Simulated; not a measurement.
```
CELL_PARAMETERS angstrom
      3.89389     0.00000     0.00000
      0.00000     5.50491     0.00000
      0.00000     0.00000    22.13116
ATOMIC_POSITIONS crystal
  Ga 0.00000 0.98694 0.00000
  P  0.50000 0.22482 0.00000
  In 0.50000 0.48457 0.09489
  P  0.00000 0.76732 0.09222
  In 0.00000 0.98638 0.19434
  P  0.50000 0.26805 0.19631
  In 0.50000 0.48734 0.29756
  P  0.00000 0.76867 0.29640
  In 0.00000 0.98637 0.39819
  P  0.50000 0.26754 0.39871
  In 0.50000 0.48728 0.50000
  P  0.00000 0.76847 0.50000
  In 0.00000 0.98637 0.60181
  P  0.50000 0.26754 0.60129
  In 0.50000 0.48734 0.70244
  P  0.00000 0.76867 0.70360
  In 0.00000 0.98638 0.80566
  P  0.50000 0.26805 0.80369
  In 0.50000 0.48457 0.90511
  P  0.00000 0.76732 0.90778
```

Computed with PBE (plane waves to 420 eV, PAW). Spin–orbit coupling is left out; PBE gaps are too small against experiment. Its k-point mesh 6×5×1, Fermi–Dirac width 0.01 eV.

Question: This cell holds two materials in layers. Name them, and give its gap.

Answer: A (110) superlattice of 1 layers of GaP and 9 of InP (both in the zinc blende type), in-plane lattice that of GaP; the cell holds Ga1P10In9.
strain of bulk InP held on this lattice, in plane and along the normal: -7.59 and -7.62 %, then +6.60 %
PBE gap of the superlattice over the mesh and listed points off it: 0.16 eV
